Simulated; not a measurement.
Base system: InP in the zinc blende structure (space group F-43m, No. 216; a = 5.878 Å). Axes: x, y, z lie along the cube axes.

The values are results of plane-wave PAW DFT at the PBEsol level (unnamed code 420 eV), spin-orbit coupling left out, not measurements.

For the base:

```
Item        Result
--------  --------
Pressure  0.00 GPa
Band gap   0.57 eV
```

It is then changed as follows: a pure shear with ε_xy = ε_yx = 0.0143, atoms relaxed at fixed cell.

Problem. Predict the new pressure and band gap.

Solution. The pressure (mean of the normal stresses, compression positive) remains 0.00 GPa; the band gap decreases by 0.11 eV, from 0.57 eV to 0.46 eV.

The cells carry an imposed strain or load. No phonon test of stability was made.
